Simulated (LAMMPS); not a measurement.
Chemical order in Al (fcc) with 10 % of Al sites Cu, bulk, by atom swaps with MD.

Level of theory: classical MD, pair style eam/alloy, file AlCu.eam.alloy (LAMMPS).

| T (K) | Warren-Cowley parameter Al-Cu, first shell (negative: neighbours more often than at random; error set to 0.002 at least) | energy change |
|---|---|---|
| 290 | -0.096 ± 0.002 | -4 meV/atom |
| 490 | -0.075 ± 0.002 | -3 meV/atom |
| 680 | -0.058 ± 0.002 | -3 meV/atom |

The energy change is from the random to the swapped alloy at the same temperature. The single fcc solid solution is hypothetical here: so much Cu is beyond its solubility in Al, and real alloys at equilibrium separate into Al-rich fcc and Al2Cu.

Errors shown are sampling errors alone.
